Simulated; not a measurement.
Take BiOF (space group P4/nmm, No. 129; a = 3.970 Å, c = 5.744 Å) as the base. Axes: x, y, z lie along a, b, c of the conventional cell.

One thing is altered: biaxial strain −1.74 %, plane normal [001], relaxed out of plane (Cartesian); in-plane vectors clamped, the third vector and the atoms free.

Calculations: PBEsol, no SOC.

Base, band edges from the VBM (valence, conduction): A -0.55, 4.75; M -0.56, 3.19; R -0.02, 4.77; X -0.35, 4.74; Z -0.45, 2.55; Γ -0.36, 3.07 eV.

Question: Give the band edges at the high-symmetry points of the new zone, measured from its valence-band maximum.

Answer: 
```csv
point,valence edge (eV),conduction edge (eV)
Γ,-0.26,3.28
X,-0.35,4.67
M,-0.52,3.17
Z,-0.48,2.73
R,-0.02,4.78
A,-0.51,4.79
```

The gap is 2.73 eV, indirect, Z–R (90 % along) → Z.

Spin-orbit coupling, missing from the scalar runs, can matter with Bi. Stability against distortions was not tested. The base started in Pmn2_1 and relaxed to P4/nmm at this level.
